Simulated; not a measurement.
The work function (top / bottom face where they differ) in a series of structures.

Cell A: a slab of Mo (bcc, Im-3m) cut along (110), 21 atoms, oblique cell of 6.32 × 5.48 Å (28.3 Å²), symmetry Cm within 0.02 Å, 9.9 Å thick under 16 Å of vacuum, in-plane vectors held at the crystal's; planes from bottom to top: Mo4 × 5 | N; added, foreign or displaced atoms, above the top plane: N bound to 3 Mo at 1.95–2.14 Å; spin state with PBE: run without spin, k-point mesh 9×10×1.
```
CELL_PARAMETERS angstrom
      6.32217     0.00000     0.00000
      3.16109     4.47045     0.00000
      0.00000     0.00000    26.40202
ATOMIC_POSITIONS crystal
  Mo 0.99985 0.00126 0.30715
  Mo 0.49892 0.00127 0.30715
  Mo 0.99821 0.50356 0.30641
  Mo 0.50075 0.49850 0.30636
  Mo 0.74940 0.50136 0.38786
  Mo 0.24923 0.50141 0.38784
  Mo 0.74924 0.00153 0.38751
  Mo 0.24972 0.00057 0.38675
  Mo 0.99789 0.00182 0.47293
  Mo 0.50022 0.00200 0.47293
  Mo 0.00118 0.49766 0.47223
  Mo 0.49741 0.50523 0.47224
  Mo 0.74994 0.50146 0.55891
  Mo 0.24859 0.50144 0.55893
  Mo 0.75138 0.99733 0.55559
  Mo 0.24920 0.00163 0.55737
  Mo 0.99927 0.00408 0.64224
  Mo 0.49654 0.00412 0.64222
  Mo 0.99155 0.51692 0.64108
  Mo 0.51223 0.47559 0.63735
  N  0.19680 0.10627 0.68255
```

Cell B: a slab of Mo (bcc, Im-3m) cut along (110), 6 atoms, oblique cell of 3.16 × 2.74 Å (7.1 Å²), symmetry Cm within 0.02 Å, 10.0 Å thick under 16 Å of vacuum, in-plane vectors held at the crystal's; planes from bottom to top: Mo × 5 | N; added, foreign or displaced atoms, above the top plane: N bound to 3 Mo at 1.95–1.99 Å; spin state with PBE: run without spin, k-point mesh 18×21×1.
```
Mo5N
1.0
    3.16109     0.00000     0.00000
    1.58054     2.23523     0.00000
    0.00000     0.00000    26.40202
Mo N
5 1
Direct
  0.98713   0.02567   0.30729
  0.48713   0.02569   0.38820
  0.98753   0.02495   0.47302
  0.49141   0.01724   0.55801
  0.01876   0.96252   0.64689
  0.40304   0.19393   0.68523
```

Computed with an electronic-structure code (plane waves, PAW), the program's default PAW set, cutoff 420 eV, 500 eV for r2SCAN. The structures are at rest with PBE, within the held lattices; other levels are single points on them. Neutral cells; Fermi-Dirac smearing of at most 0.10 eV in the solids, energies taken to zero width. The lattices are those relaxed with PBE, so at other levels the solids can be strained, which adds to the spread. Larger cells are relaxed from a start prepared with the learned potential CHGNet till forces fall under 0.03 eV/Å, which some starts already meet. The structures are the rest points that the relaxations reached, not proven lowest. No Hubbard U is applied. No correction for cell size. Spin-orbit coupling is left out. A dispersion term ran beside these levels; it doesn't touch the electrons. Vacuum level less Fermi level; the slabs are metallic.

Task: Give the work function (top / bottom face where they differ) (eV) at the level PBE, cell by cell.

Result: 
| cell | PBE |
|---|---|
| A | 4.92 / 4.54 |
| B | 6.35 / 4.55 |

With PBE the top face's value of B exceeds that of A by 1.43 eV.

Task: How do the other levels compare?

Result: 
```json
[
 {"cell": "A", "r2SCAN": "4.96 / 4.57"},
 {"cell": "B", "r2SCAN": "6.54 / 4.59"}
]
```

With r2SCAN the top face's value of B exceeds that of A by 1.58 eV.

The program is a first-principles code.
